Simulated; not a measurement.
# Input and output of a self-consistent single point for N2 (Amm2, 4 atoms in the cell) (unnamed code)

Method: PBEsol, default PAW files made with PBE (plane waves; the unnamed code).

The input file:

Unnamed-code input:
```yaml
# N2
crystal:
  lattice:
    - [4.104480, 0.000000, 0.000000]
    - [0.000000, 4.104480, 0.000000]
    - [0.000000, 0.000000, 5.372640]
  atoms:
    - { symbol: N, position: [0.912894, 0.912894, 0.000000] }
    - { symbol: N, position: [0.095720, 0.095720, 0.000000] }
    - { symbol: N, position: [0.595720, 0.404280, 0.500000] }
    - { symbol: N, position: [0.404280, 0.595720, 0.500000] }
basis:
  ecutwfc: 420.0
kpoints:
  mp_grid: { grid: [6, 6, 5] }
hamiltonian:
  xc: pbesol
  pseudopotentials: { kind: paw }
scf:
  occupations: { method: fixed }
output:
  forces: true
  eigenvalues: true
  stress: true
```

Log, with long lists cut:

```
WARN dft: RAYON_NUM_THREADS=1 ignored (pool sized by the plan → 1); use --threads N
Pseudopotentials: kind: paw
Pseudopotential: N, paw, valence charge 5
Crystal: 4 atoms, lattice volume = 90.512 Å³
Basis set: ecut = 420 eV, 1785 PW (Γ), exchange–correlation on 60×60×72 points (8 copies of the dense FFT grid, shifted against one another)
Bands: 14, of which v1, the nominal top of the filled ones, is band 10 counted from 1 (9 counted from 0)
Symmetry: 4 space group operations
Space group: Amm2 (ITA 38), of the structure as read, at distance tolerance 4.5e-5 Å
k-points: 39 of 180 (time reversal used)
PAW frozen core: N, regenerated for the run's functional, and the local potential with it
Initial density: superposition of atomic densities (neutral atoms: chi_scale 0, normalization atom), corrected by the library's trained network
Initial wavefunctions: pseudopotential atomic-orbital guess
Eigensolver: davidson
Functional: x = pbesol(κ = 0.804, μ = 0.12345679012345678), c = pbesol(β = 0.046)
SCF iter   1: F=—  HF=-1513.775643 eV  |F-HF|=—  |Δ(HF+E_count)|=         —  Δρ=6.74e-3  dr2=3.77e-2  ethr=1.77e-3  ⟨swp⟩=3.2  Hψ=2592  notcnv=0
all-band conjugate gradients solve this SCF's bands
preconditioner: auto → none
SCF iter   2: F=—  HF=-1513.781012 eV  |F-HF|=—  |Δ(HF+E_count)|=   5.37e-3  Δρ=1.63e-3  dr2=1.82e-3  ethr=1.88e-4  ⟨swp⟩=2.3  Hψ=1268  notcnv=0  defer=75
SCF iter   3: F=—  HF=-1513.782192 eV  |F-HF|=—  |Δ(HF+E_count)|=   1.18e-3  Δρ=6.13e-4  dr2=1.82e-4  ethr=9.08e-6  ⟨swp⟩=2.0  Hψ=936  notcnv=0  defer=78
SCF iter   4: F=—  HF=-1513.782835 eV  |F-HF|=—  |Δ(HF+E_count)|=   6.44e-4  Δρ=1.18e-4  dr2=1.21e-5  ethr=9.10e-7  ⟨swp⟩=2.0  Hψ=904  notcnv=0  defer=73
SCF iter   5: F=—  HF=-1513.782809 eV  |F-HF|=—  |Δ(HF+E_count)|=   2.70e-5  Δρ=1.41e-4  dr2=1.82e-5  ethr=6.07e-8  ⟨swp⟩=2.0  Hψ=930  notcnv=0
SCF iter   6: F=-1513.782806 eV  HF=-1513.782806 eV  |F-HF|=1.56e-7  |Δ(HF+E_count)|=   2.90e-6  Δρ=9.51e-6  dr2=3.57e-8  ethr=5.00e-10  ⟨swp⟩=5.3  Hψ=2925  notcnv=0
SCF 1 converged in 6 iterations: F = -1513.782806 eV  dr2 = 3.57e-8
SCF converged after 6 iterations
Free energy (F): -1513.782806 eV
Harris-Foulkes:  -1513.782806 eV  (|F-HF|=1.56e-7)
Internal energy: -1513.782806 eV  (E = F + TS)
E sigma→0 (E₀):  -1513.782806 eV
Fermi energy:    -5.554275 eV
--- Per-component energies (eV) ---
  E_band       = -213.538112
  E_kinetic    = 502.441294
  E_local      = -1507.709601  (includes V_loc(G=0)·N_el)
  E_nonlocal   = 193.888204
  E_hartree    = 482.386312
  E_xc         = -226.952829
  E_vxc        = -288.541968  (∫ρ·V_xc dr)
  E_paw        = -491.106639  (= ΣΔE_a)
  E_vpaw       = -78.390379  (= ΣTr[D̂ρ^β])
  E_aug_tail   = 0.000346  (compensation charges beyond the density's cutoff)
  E_ewald      = -466.842289
  E_core_change = 0.112395  (= ΣΔE_core)
  E_smearing   = -0.000000  (= −TS)
  E_closure    = 0.000000  (closes the sum)
  Σ components = -1513.782806   (vs F -1513.782806, Δ=0.00e0)
--- Forces (eV/Å), atoms counted from 1 ---
  atom   1  N     -4.45351639    -4.45351639     0.00000000
  atom   2  N      4.45190443     4.45190443     0.00000000
  atom   3  N     -1.12727617     1.12884678     0.00000000
  atom   4  N      1.12884678    -1.12727617     0.00000000
  max |Σ_I F_I| component: 4.14e-5 eV/Å
--- Stress (GPa, compression-positive) ---
        4.632417       7.485016       0.000000
        7.485016       4.632417       0.000000
        0.000000       0.000000       0.286649
  P = ⅓ Tr σ = 3.1838 GPa (31.838 kbar)
  The stress holds the Pulay correction. Without it, at fixed plane waves, as pw.x and ABINIT print it: P = 2.7750 GPa
--- Band table (eV; the first three rows and the last of 39) ---
  k-point 0: bands = ["-24.3068", "-23.5702", "-8.9349", "-8.5704", "-7.7389", "-7.3660", "-7.0006", "-6.9321", "-6.5318", "-5.7458", "1.4904", "2.5099", "2.5510", "3.1430"]
  k-point 1: bands = ["-24.3063", "-23.5704", "-8.9312", "-8.5666", "-7.7254", "-7.3707", "-7.1380", "-6.9366", "-6.3673", "-5.7846", "1.5502", "2.4708", "2.5089", "3.1381"]
  k-point 2: bands = ["-24.3056", "-23.5710", "-8.9251", "-8.5606", "-7.6940", "-7.3788", "-7.3021", "-6.9447", "-6.1120", "-5.9056", "1.6753", "2.3181", "2.5016", "3.1295"]
  k-point 38: bands = ["-24.2860", "-23.5467", "-9.3009", "-8.9358", "-7.7064", "-7.5291", "-7.3204", "-7.1143", "-5.5787", "-5.5543", "2.1055", "2.6947", "3.0401", "3.7056"]
```

The run converged in 6 iterations.

The starting cell comes from a database of computed structures (which also holds hypothetical and non-ambient phases and stackings), without a prior relaxation at this level. Its lattice was rescaled by up to half a per cent. One atom was moved a little off its site on purpose. With a pressure of about 3 GPa the cell is away from its equilibrium volume at this level. Forces in this geometry exceed 1 eV/Å. The unnamed code's pressure includes its estimate of the finite-basis (Pulay) stress.
